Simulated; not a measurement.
# (AlP)1/(GaP)7 wurtzite (10-10) superlattice on AlP (AlP and GaP held in this type, which need not be the stable form)

A (10-10) superlattice of 1 layers of AlP and 7 of GaP (both in the wurtzite type), in-plane lattice that of AlP; the cell holds Al2P16Ga14 (AlP and GaP held in this type, which need not be the stable form).

The numbers are results of PBE (plane waves to 420 eV, PAW), not measurements. Scalar-relativistic, without spin–orbit coupling; PBE gaps are too small against experiment. Its k-point mesh 6×4×1, Fermi–Dirac width 0.01 eV.

```
Property                                                             Result
------------------------------------------------------------------  -------
period                                                              26.89 Å
in-plane lattice vector                                             3.888 Å
PBE gap of the superlattice over the mesh and listed points off it  1.33 eV
```

```xyz
32
Lattice="3.8880 0.0000 0.0000 0.0000 6.3820 0.0000 0.0000 0.0000 26.8902" Properties=species:S:1:pos:R:3 pbc="T T T"
Al     0.0000    -0.0022     0.0033
P      0.0000     2.3862     0.0065
Al     1.9440     3.1888     1.1200
P      1.9440     5.5772     1.1168
Ga     1.9440     0.0038     3.3657
P      1.9440     2.3939     3.3623
Ga     0.0000     3.1940     4.4863
P      0.0000     5.5849     4.4853
Ga     0.0000     0.0066     6.7254
P      0.0000     2.3955     6.7277
Ga     1.9440     3.1980     7.8461
P      1.9440     5.5871     7.8441
Ga     1.9440     0.0074    10.0852
P      1.9440     2.3967    10.0879
Ga     0.0000     3.1985    11.2071
P      0.0000     5.5878    11.2041
Ga     0.0000     0.0077    13.4456
P      0.0000     2.3970    13.4488
Ga     1.9440     3.1987    14.5678
P      1.9440     5.5880    14.5647
Ga     1.9440     0.0076    16.8063
P      1.9440     2.3968    16.8093
Ga     0.0000     3.1984    17.9283
P      0.0000     5.5877    17.9255
Ga     0.0000     0.0070    20.1673
P      0.0000     2.3962    20.1693
Ga     1.9440     3.1976    21.2881
P      1.9440     5.5865    21.2857
Ga     1.9440     0.0030    23.5271
P      1.9440     2.3940    23.5282
Ga     0.0000     3.1948    24.6478
P      0.0000     5.5849    24.6511
```
